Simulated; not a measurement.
## (CdTe)n/(HgSe)m (001) superlattices, zinc blende type

Atoms and period relaxed at a fixed in-plane lattice; gaps are read on a 7×7×1 mesh and listed points alone, so they are upper bounds, and those of 0.01 to 0.02 eV may close between these points. Materials are held in the type named, stable or not.

All values below come from PBE (plane waves to 420 eV, PAW). Spin–orbit coupling is left out; with elements this heavy it can move edges by tenths of an eV.

| n/m | in-plane lattice | period (Å) | PBE gap (eV) |
|---|---|---|---|
| (1) 3/11 | CdTe | 41.41 | 0.17 |
| (2) 6/6 | CdTe | [?] | [?] |
| (3) 10/6 | CdTe | 50.27 | 0.07 |
| (4) 3/9 | HgSe | 38.75 | 0.02 |
| (5) 6/2 | HgSe | 27.46 | 0.01 |
| (6) 6/6 | HgSe | 39.97 | 0.02 |

Task: Complete the blanks.

Result: 
- (2) 6/6, period (Å): 37.03
- (2) 6/6, PBE gap (eV): 0.12
